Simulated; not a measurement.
Lu, pressure series

Start from Lu in the hcp (Mg type) structure (space group P6_3/mmc, No. 194; a = 3.507 Å, c = 5.462 Å).

Cell and atoms are relaxed at each pressure.

Level of theory: PBE (plane waves to 420 eV, PAW, no spin-orbit coupling).

```csv
pressure (GPa),volume per atom (Å³/atom)
-2,30.474
0,29.090
0.9,28.558
2.1,27.901
4.5,?
9,25.060
15,23.277
22.5,21.529
30,20.204
```

**Question.** Fit the third-order Birch–Murnaghan form P(V) = (3B₀/2)[(V₀/V)^(7/3) − (V₀/V)^(5/3)]·[1 + (3/4)(B₀′ − 4)((V₀/V)^(2/3) − 1)] (squares taken in P) to the rows shown and predict the withheld row.

**Answer.** Least squares on the printed values gives V₀ = 29.101 Å³/atom, B₀ = 47.4 GPa, B₀′ = 3.2; this predicts 26.776 Å³/atom, and the run gives 26.769 Å³/atom, 0.007 lower.

Load acts through the strain it causes; cell and atoms are relaxed under it. Whether these cells are dynamically stable was not tested. Competing high-pressure phases were not computed.

The program is a code for electronic structure.
